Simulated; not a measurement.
**Short convergence ladders for BaSi2 (P-3m1, 3 atoms in the cell)**

```xyz
3
Lattice="4.0417 0.0000 0.0000 -2.0209 3.5002 0.0000 0.0000 0.0000 5.3821" Properties=species:S:1:pos:R:3 pbc="T T T"
Ba     0.0000     0.0000     0.0000
Si     2.0209     1.1667     3.0368
Si     0.0000     2.3335     2.3453
```

Base method: LDA (PW92), default PAW files made with PBE (plane waves).

Base settings: basis.ecutwfc = 420 eV; kpoints.mp_grid.grid = 9 9 6; hamiltonian.xc = lda; hamiltonian.pseudopotentials = {kind: paw} (the program's default PAW files); scf.occupations.method = gaussian; scf.occupations.width = 0.1 eV.

Core times come from one kind of shared machine, to one figure; runs under 30 s give none.

**Zone-centre phonons against the mesh**

In this ladder: phonons.method = dfpt.

Frequencies are those of the unrelaxed cell, without the LO-TO term of polar crystals.

Only quantities that move along the ladder and can be compared are tabulated.

```csv
kpoints.mp_grid.grid,highest zone-centre frequency (cm⁻¹),lowest optical frequency (cm⁻¹),core time / last (rough)
3 3 2,393.7,102.6,–
4 4 3,379.2,131.9,–
5 5 3,363.6,132.5,–
6 6 4,379.1,131.5,–
7 7 5,389.8,130.9,–
11 11 7,390.1,130.1,0.09
14 14 9,392.8,131.1,0.1
17 17 11,394.6,130.7,0.5
21 21 14,394.5,130.9,1
```

Coarsest kpoints.mp_grid.grid that holds the highest zone-centre frequency within 10 cm⁻¹ of the last step, with all finer ones: 7 7 5; the step before is off by 15 cm⁻¹.

Coarsest kpoints.mp_grid.grid that holds the lowest optical frequency within 2 cm⁻¹ of the last step, with all finer ones: 4 4 3; the step before is off by 28 cm⁻¹.

Two neighbours can agree and both be off: 7 7 5 and 11 11 7 differ by 0.3 cm⁻¹ in the highest zone-centre frequency, yet lie about 4.4 cm⁻¹ from the last step.

**The q mesh of the phonons**

In this ladder: kpoints.mp_grid.grid = 12 12 6; phonons.method = dfpt.

Only quantities that move along the ladder and can be compared are tabulated.

Thermal sums run over frequencies interpolated from this q mesh.

| phonons.qmesh | zero-point energy (meV/atom) | vibrational free energy at 300 K (meV/atom) | core time / last (rough) |
|---|---|---|---|
| 1 1 1 | 34.00 | -21.79 | 0.05 |
| 2 2 2 | 35.02 | -18.63 | 0.2 |
| 3 3 3 | 35.02 | -18.49 | 1 |

Coarsest phonons.qmesh that holds the zero-point energy within 0.5 meV/atom of the last step, with all finer ones: 2 2 2, at about 0.2 of the last step's time; the step before is off by 1.0 meV/atom.

Coarsest phonons.qmesh that holds the vibrational free energy at 300 K within 1 meV/atom of the last step, with all finer ones: 2 2 2, at about 0.2 of the last step's time; the step before is off by 3.3 meV/atom.

On the base run: the starting cell comes from a database of computed structures (which also holds hypothetical and non-ambient phases and stackings), without a prior relaxation at this level. Its lattice was rescaled by up to half a per cent.

Keys are those of the program.
